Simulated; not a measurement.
This concerns the energy of the reaction as written. Reaction: 32 HfO2 (P2₁/c) + 36 Sc (hcp) → cell A + cell B. A negative value means that the right-hand side lies lower.

Cell A: a supercell of 96 sites of HfO2 (P2₁/c) with one empty O site amid 4 Hf; spin state with PBE: run without spin, k-point mesh 2×2×2.
```yaml
crystal:
  lattice:
    - [10.32221, 0.00000, -0.01022]
    - [0.00000, 10.42374, 0.00000]
    - [-1.78579, 0.00000, 10.55442]
  atoms:
    - { symbol: Hf, position: [0.13831, 0.22879, 0.35418] }
    - { symbol: Hf, position: [0.36210, 0.27113, 0.14563] }
    - { symbol: Hf, position: [0.36249, 0.47815, 0.39563] }
    - { symbol: Hf, position: [0.13789, 0.02135, 0.10441] }
    - { symbol: O, position: [0.22501, 0.37330, 0.48844] }
    - { symbol: O, position: [0.27542, 0.12840, 0.01177] }
    - { symbol: O, position: [0.27577, 0.12177, 0.26196] }
    - { symbol: O, position: [0.22462, 0.37867, 0.23793] }
    - { symbol: O, position: [0.03375, 0.16424, 0.17451] }
    - { symbol: O, position: [0.46650, 0.33522, 0.32559] }
    - { symbol: O, position: [0.46657, 0.41392, 0.07547] }
    - { symbol: O, position: [0.03440, 0.08484, 0.42395] }
    - { symbol: Hf, position: [0.13791, 0.22887, 0.85426] }
    - { symbol: Hf, position: [0.36207, 0.27198, 0.64606] }
    - { symbol: Hf, position: [0.36211, 0.47819, 0.89580] }
    - { symbol: Hf, position: [0.13737, 0.02202, 0.60471] }
    - { symbol: O, position: [0.22472, 0.37124, 0.98837] }
    - { symbol: O, position: [0.27510, 0.12853, 0.51184] }
    - { symbol: O, position: [0.27547, 0.12155, 0.76189] }
    - { symbol: O, position: [0.22517, 0.37833, 0.73889] }
    - { symbol: O, position: [0.03366, 0.16413, 0.67416] }
    - { symbol: O, position: [0.46688, 0.33590, 0.82584] }
    - { symbol: O, position: [0.46619, 0.41469, 0.57572] }
    - { symbol: O, position: [0.03344, 0.08584, 0.92429] }
    - { symbol: Hf, position: [0.13762, 0.72816, 0.35560] }
    - { symbol: Hf, position: [0.36214, 0.77200, 0.14628] }
    - { symbol: Hf, position: [0.36312, 0.97833, 0.39593] }
    - { symbol: Hf, position: [0.13718, 0.52145, 0.10449] }
    - { symbol: O, position: [0.22774, 0.86578, 0.48924] }
    - { symbol: O, position: [0.27528, 0.62848, 0.01227] }
    - { symbol: O, position: [0.27571, 0.62223, 0.26647] }
    - { symbol: O, position: [0.22504, 0.87932, 0.23845] }
    - { symbol: O, position: [0.03302, 0.66348, 0.17373] }
    - { symbol: O, position: [0.46734, 0.83669, 0.32522] }
    - { symbol: O, position: [0.46628, 0.91407, 0.07570] }
    - { symbol: O, position: [0.03538, 0.58561, 0.42473] }
    - { symbol: Hf, position: [0.13737, 0.72869, 0.85377] }
    - { symbol: Hf, position: [0.36061, 0.77150, 0.64542] }
    - { symbol: Hf, position: [0.36179, 0.97857, 0.89581] }
    - { symbol: Hf, position: [0.13915, 0.52329, 0.60452] }
    - { symbol: O, position: [0.22433, 0.87130, 0.98829] }
    - { symbol: O, position: [0.27557, 0.62121, 0.75869] }
    - { symbol: O, position: [0.22386, 0.87900, 0.73834] }
    - { symbol: O, position: [0.03292, 0.66442, 0.67447] }
    - { symbol: O, position: [0.46531, 0.83494, 0.82625] }
    - { symbol: O, position: [0.46659, 0.91491, 0.57590] }
    - { symbol: O, position: [0.03354, 0.58563, 0.92408] }
    - { symbol: Hf, position: [0.63833, 0.22863, 0.35405] }
    - { symbol: Hf, position: [0.86217, 0.27127, 0.14555] }
    - { symbol: Hf, position: [0.86329, 0.47813, 0.39623] }
    - { symbol: Hf, position: [0.63786, 0.02124, 0.10409] }
    - { symbol: O, position: [0.72358, 0.37205, 0.48789] }
    - { symbol: O, position: [0.77541, 0.12842, 0.01164] }
    - { symbol: O, position: [0.77571, 0.12132, 0.26149] }
    - { symbol: O, position: [0.72504, 0.37844, 0.23824] }
    - { symbol: O, position: [0.53373, 0.16414, 0.17405] }
    - { symbol: O, position: [0.96702, 0.33591, 0.32517] }
    - { symbol: O, position: [0.96669, 0.41365, 0.07499] }
    - { symbol: O, position: [0.53383, 0.08585, 0.42404] }
    - { symbol: Hf, position: [0.63798, 0.22838, 0.85405] }
    - { symbol: Hf, position: [0.86217, 0.27215, 0.64535] }
    - { symbol: Hf, position: [0.86194, 0.47863, 0.89541] }
    - { symbol: Hf, position: [0.63784, 0.02169, 0.60423] }
    - { symbol: O, position: [0.72476, 0.37127, 0.98818] }
    - { symbol: O, position: [0.77563, 0.12904, 0.51147] }
    - { symbol: O, position: [0.77549, 0.12134, 0.76167] }
    - { symbol: O, position: [0.72462, 0.37877, 0.73814] }
    - { symbol: O, position: [0.53357, 0.16470, 0.67418] }
    - { symbol: O, position: [0.96651, 0.33601, 0.82521] }
    - { symbol: O, position: [0.96628, 0.41338, 0.57426] }
    - { symbol: O, position: [0.53353, 0.08546, 0.92405] }
    - { symbol: Hf, position: [0.63819, 0.72856, 0.35417] }
    - { symbol: Hf, position: [0.86224, 0.77116, 0.14586] }
    - { symbol: Hf, position: [0.86208, 0.97854, 0.39566] }
    - { symbol: Hf, position: [0.63787, 0.52140, 0.10418] }
    - { symbol: O, position: [0.72459, 0.87168, 0.48834] }
    - { symbol: O, position: [0.77507, 0.62844, 0.01143] }
    - { symbol: O, position: [0.77537, 0.62124, 0.26163] }
    - { symbol: O, position: [0.72413, 0.87854, 0.23806] }
    - { symbol: O, position: [0.53299, 0.66353, 0.17485] }
    - { symbol: O, position: [0.96521, 0.83516, 0.32627] }
    - { symbol: O, position: [0.96636, 0.91433, 0.07602] }
    - { symbol: O, position: [0.53193, 0.58755, 0.42534] }
    - { symbol: Hf, position: [0.63694, 0.72864, 0.85385] }
    - { symbol: Hf, position: [0.86181, 0.77173, 0.64573] }
    - { symbol: Hf, position: [0.86203, 0.97863, 0.89593] }
    - { symbol: Hf, position: [0.63761, 0.52194, 0.60413] }
    - { symbol: O, position: [0.72442, 0.87122, 0.98816] }
    - { symbol: O, position: [0.77528, 0.62877, 0.51139] }
    - { symbol: O, position: [0.77468, 0.62163, 0.76136] }
    - { symbol: O, position: [0.72435, 0.87863, 0.73835] }
    - { symbol: O, position: [0.53204, 0.66405, 0.67375] }
    - { symbol: O, position: [0.96635, 0.83568, 0.82598] }
    - { symbol: O, position: [0.96654, 0.91443, 0.57592] }
    - { symbol: O, position: [0.53314, 0.58579, 0.92438] }
```

Cell B: a supercell of 36 sites of Sc (hcp, P6₃/mmc) with O off the lattice sites (6 Sc at 2.25 Å); spin state with PBE: run without spin, k-point mesh 4×4×4.
```
Sc36O
1.0
    9.95324     0.00000     0.00000
   -4.97662     8.61976     0.00000
    0.00000     0.00000    10.36991
Sc O
36 1
Direct
  0.11116   0.22225   0.12585
  0.22195   0.11056   0.37540
  0.11014   0.22174   0.62485
  0.22318   0.11303   0.87587
  0.11101   0.55566   0.12440
  0.22195   0.44472   0.37540
  0.10795   0.55872   0.62831
  0.22318   0.44349   0.87587
  0.11101   0.88868   0.12440
  0.22201   0.77767   0.37560
  0.10795   0.88256   0.62831
  0.21589   0.77461   0.87169
  0.44442   0.22225   0.12585
  0.55558   0.11109   0.37415
  0.44493   0.22174   0.62485
  0.55507   0.11160   0.87515
  0.44442   0.55551   0.12585
  0.55611   0.44472   0.37540
  0.44493   0.55653   0.62485
  0.55364   0.44349   0.87587
  0.44389   0.88861   0.12460
  0.55558   0.77783   0.37415
  0.44636   0.88985   0.62413
  0.55507   0.77681   0.87515
  0.77805   0.22278   0.12460
  0.88884   0.11109   0.37415
  0.77682   0.22030   0.62413
  0.88986   0.11160   0.87515
  0.77799   0.55566   0.12440
  0.88899   0.44465   0.37560
  0.78411   0.55872   0.62831
  0.89205   0.45077   0.87169
  0.77805   0.88861   0.12460
  0.88899   0.77767   0.37560
  0.77682   0.88985   0.62413
  0.89205   0.77461   0.87169
  0.00000   0.66667   0.75000
```

Reference: HfO2 (P2₁/c), 96 atoms in the cell, the relaxed perfect crystal repeated, atoms not moved again, k-point mesh 2×2×2 on the run's own vectors.

Reference: Sc (hcp, P6₃/mmc), 36 atoms in the cell, the relaxed perfect crystal repeated, atoms not moved again, k-point mesh 4×4×4 on the run's own vectors.

All numbers come from an electronic-structure code, plane waves with PAW, the program's default PAW set, cutoff 420 eV, 500 eV for r2SCAN. The structures are at rest with PBE, within the held lattices; other levels are single points on them. Neutral cells; Fermi-Dirac smearing of at most 0.10 eV in the solids, energies taken to zero width. The lattices are those relaxed with PBE, so at other levels the solids can be strained, which adds to the spread. Larger cells are relaxed from a start prepared with the learned potential CHGNet, on a mesh of 2×2×2 for cell A and 3×3×3 for cell B, till forces fall under 0.03 eV/Å, which some starts already meet. A dispersion term (D3(BJ), or D4 for r2SCAN) was computed beside these levels and is taken off wherever the name lacks it. The PAW files were made for PBE and serve at the other functionals too. Space groups of crystals are read within 0.01 Å. Static lattices, no vibrational contributions. The structures are the rest points that the relaxations reached, not proven lowest. Spin-orbit coupling is left out. Values are for these cell sizes. Cell B has symmetry P-3m1 within 0.02 Å and got no random move, so less symmetric positions, which may lie lower, weren't tried.

Predict the value from PBE.

0.37 eV, for 32 HfO2 (P2₁/c) + 36 Sc (hcp) → cell A + cell B.

What do the other levels give, and how wide is the spread?


```tsv
Functional	value (eV)	less PBE
r2SCAN	0.43	0.06
```

The levels shown span 0.06 eV, from PBE (0.37) to r2SCAN (0.43).
